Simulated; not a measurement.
Input:

```
CELL_PARAMETERS angstrom
      4.54419     0.00000     0.00000
      2.27209     3.93538     0.00000
      2.27209    -1.31179     1.82605
ATOMIC_POSITIONS crystal
  Zn 0.00000 0.50000 0.50000
  Au 0.00000 0.00000 0.00000
```

No spin polarisation.

Method: PBE, spin-orbit coupling left out. Settings: 18×18×18 k-points, 0.1 eV Fermi–Dirac smearing.

Predict the mean in-plane stress (compression positive).

-1.5 GPa.

Predict the band gap.

Zero.

What space group does the calculation give?

R-3m (No. 166).

The cells carry an imposed strain or load. No phonon test of stability was made. The cell was made from ZnAu in the CsCl type structure (space group Pm-3m, No. 221) by this change: biaxial strain +0.83 %, plane normal [111], relaxed out of plane.
